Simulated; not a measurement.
# Mg2Sn under a change: biaxial strain −2.50 %, plane normal [001], relaxed out of plane

Take Mg2Sn (space group Fm-3m, No. 225; a = 6.8176 Å; relaxed with 0.1 eV smearing) as the base. Axes: x, y, z lie along the cube axes.

It is then changed as follows: compressive biaxial strain of 2.50 % in the plane normal to [001], as in epitaxy on a mismatched substrate; the out-of-plane cell vector and the atoms relax.

Level of theory: PBE (plane waves to 420 eV, PAW, no spin-orbit coupling). k-mesh 15×15×15 (Γ-centred); smearing 0.1 eV (Fermi–Dirac).

* **Volume per atom**: 25.56 Å³ (base 26.41 Å³)
* **Space group**: I4/mmm (No. 139) (base Fm-3m (No. 225))
* **Shortest interatomic distance**: 292.1 pm (base 295.2 pm)
* **Energy relative to the base (free energy F)**: +8.5 meV/atom
* **Pressure (mean of the normal stresses, compression positive)**: 1.4 GPa (base 0.0 GPa)
* **Band gap**: zero (base zero)
* **Out-of-plane strain**: +1.82 %
* **Ratio −ε⊥/ε∥**: 0.73
* **Mean in-plane stress (compression positive)**: +2.1 GPa

Final structure (turned so that z lies along the plane normal):

```xyz
3
Lattice="4.7002 0.0000 0.0000 0.0000 4.7002 0.0000 2.3501 -2.3501 3.4708" Properties=species:S:1:pos:R:3 pbc="T T T"
Mg     4.7002     2.3501     1.7354
Mg     2.3501     0.0000     1.7354
Sn     0.0000     0.0000     0.0000
```

Cost of the whole job for the changed cell (relaxation, final SCF and bands): roughly 50 core-seconds.

Whether these cells are dynamically stable was not tested.

The program is a first-principles code.
